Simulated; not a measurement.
Results of PBE+SOC (plane waves, PAW) for cubic perovskite BaZrO3.

Numerical settings: plane-wave cutoff 520 eV, 8×8×8 k mesh, Fermi–Dirac smearing 0.01 eV, PAW data made under PBE.

Computed points:

```tsv
V (Å³/atom)	E − E_lowest (meV/atom)
14.200	28.41
14.502	12.16
14.804	2.93
15.107	0.00
15.409	2.72
15.711	10.50
16.013	22.84
```

### Question
Fit the third-order Birch–Murnaghan equation and give B0 and B′.

### Answer
V0 = 15.107 Å³/atom, B0 = 150 GPa, B′ = 4.4 (fit to the energies at full precision).

Measured, for comparison: bulk modulus 189 GPa (temperature not stated, not corrected to a static lattice; as tabulated in Sepliarsky et al. (2023), arXiv:2212.03924); equilibrium volume per atom 14.72 Å³/atom (temperature not stated, not corrected to a static lattice; as tabulated in Evaestov et al. (2010), arXiv:1010.1170). Computed (rounded) less measured: bulk modulus -21 %, equilibrium volume per atom +2.6 %. Measured bulk moduli of BaZrO3 scatter widely and this one is at the high end, so the difference in bulk modulus is no firm measure of PBE's error.

Computed values are for the static lattice.
